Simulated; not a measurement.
**Response to strain in K2S**

Base system: K2S in the anti-fluorite structure (space group Fm-3m, No. 225; a = 7.4620 Å). Axes: x, y, z lie along the cube axes.

Strains are applied to the cell and any free atomic positions relax.

The values are results of an electronic-structure code, PBE, PAW, cutoff 420 eV, spin-orbit coupling left out, not measurements.

Notes on the quantities. energy relative to the base: free energy F.

```tsv
uniaxial strain ε_zz (%)	energy relative to the base (meV/atom)
0	0.0
0.5	?
1	0.4
1.5	0.8
2	1.4
2.5	2.2
3	3.2
```

Question: Fit ΔE = Aε² + Bε³ (ε in %) to the rows shown and predict the withheld row.

Answer: Least squares on the printed values gives A = 0.353 and B = 0.00042 meV/atom (largest residual 0.0 meV/atom); this predicts 0.1 meV/atom, and the run gives 0.1 meV/atom, in agreement.

No phonon test of stability was made.
